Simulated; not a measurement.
```xyz
56
Lattice="5.5739 0.0000 0.0000 0.0000 5.2437 0.0000 0.0000 0.0000 22.0245" Properties=species:S:1:pos:R:3 pbc="T T T"
Al    -0.0100    -0.0070    -0.0168
N     -0.0407     1.9413     0.0027
Al     3.7259     2.6149    -0.0168
N      3.7567     4.5632     0.0027
Al     2.7811    -0.0188     1.5169
N      2.7630     1.9502     1.5107
Al     0.9349     2.6031     1.5169
N      0.9529     4.5720     1.5107
Al    -0.0041    -0.0226     3.0525
N     -0.0211     1.9502     3.0539
Al     3.7200     2.5992     3.0525
N      3.7371     4.5721     3.0539
Al     2.7828    -0.0230     4.5919
N      2.7659     1.9500     4.5919
Al     0.9332     2.5989     4.5919
N      0.9500     4.5718     4.5919
Al    -0.0041    -0.0226     6.1314
N     -0.0211     1.9502     6.1300
Al     3.7200     2.5992     6.1314
N      3.7371     4.5721     6.1300
Al     2.7811    -0.0188     7.6670
N      2.7630     1.9502     7.6732
Al     0.9349     2.6031     7.6670
N      0.9529     4.5720     7.6732
Al    -0.0100    -0.0070     9.2007
N     -0.0407     1.9413     9.1812
Al     3.7259     2.6149     9.2007
N      3.7567     4.5632     9.1812
Ga     2.7897     0.0085    10.7731
N      2.8043     2.0025    10.7548
Ga     0.9262     2.6303    10.7731
N      0.9116     4.6243    10.7548
Ga     0.0012     0.0161    12.3830
N      0.0036     1.9947    12.3888
Ga     3.7148     2.6380    12.3830
N      3.7123     4.6166    12.3888
Ga     2.7858     0.0198    13.9960
N      2.7884     1.9952    13.9945
Ga     0.9301     2.6417    13.9960
N      0.9275     4.6170    13.9945
Ga    -0.0012     0.0202    15.6042
N      0.0010     1.9953    15.6042
Ga     3.7172     2.6421    15.6042
N      3.7149     4.6172    15.6042
Ga     2.7858     0.0198    17.2124
N      2.7884     1.9952    17.2138
Ga     0.9301     2.6417    17.2124
N      0.9275     4.6170    17.2138
Ga     0.0012     0.0161    18.8254
N      0.0036     1.9947    18.8196
Ga     3.7148     2.6380    18.8254
N      3.7123     4.6166    18.8196
Ga     2.7897     0.0085    20.4353
N      2.8043     2.0025    20.4536
Ga     0.9262     2.6303    20.4353
N      0.9116     4.6243    20.4536
```

Values marked by level come from PBE (plane waves to 420 eV, PAW); HSE06 (plane waves to 420 eV, PAW). Geometries and values that name no level are of the first. Scalar-relativistic, without spin–orbit coupling; PBE gaps are too small against experiment. Its k-point mesh 4×5×1, Fermi–Dirac width 0.01 eV. HSE06 ran on meshes of its own (3×3×1, 4×4×7, 4×4×6); its edges and gaps are taken over the mesh and over extra points off it, mostly where PBE has its edges.

Problem. This cell holds two materials in layers. Name them, and give its gap and band alignment.

Solution. A (11-20) superlattice of 7 layers of AlN and 7 of GaN (both in the wurtzite type), in-plane lattice that of GaN; the cell holds Al14N28Ga14. Offsets are the edge of GaN less that of AlN.
The strain of bulk AlN held on this lattice, in plane and along the normal is +2.81 and +4.50 %, then -1.68 %. The PBE gap of the superlattice over the mesh and listed points off it comes out as 2.22 eV and the HSE06 gap of the superlattice over the mesh and listed points off it comes out as 3.45 eV. The valence offset, GaN less AlN (PBE) comes out as +0.52 eV and the conduction offset, GaN less AlN (PBE) comes out as -1.20 eV. The alignment (PBE) is type I (straddling), the valence offset, GaN less AlN (HSE06 edges on the PBE line-up) is +0.62 eV and the conduction offset, GaN less AlN (HSE06 edges on the PBE line-up) comes out as -1.19 eV. The alignment (HSE06 edges on the PBE line-up) is type I (straddling) and the valence offset with the HSE06 line-up is +0.58 eV. The conduction offset with the HSE06 line-up comes out as -1.23 eV.
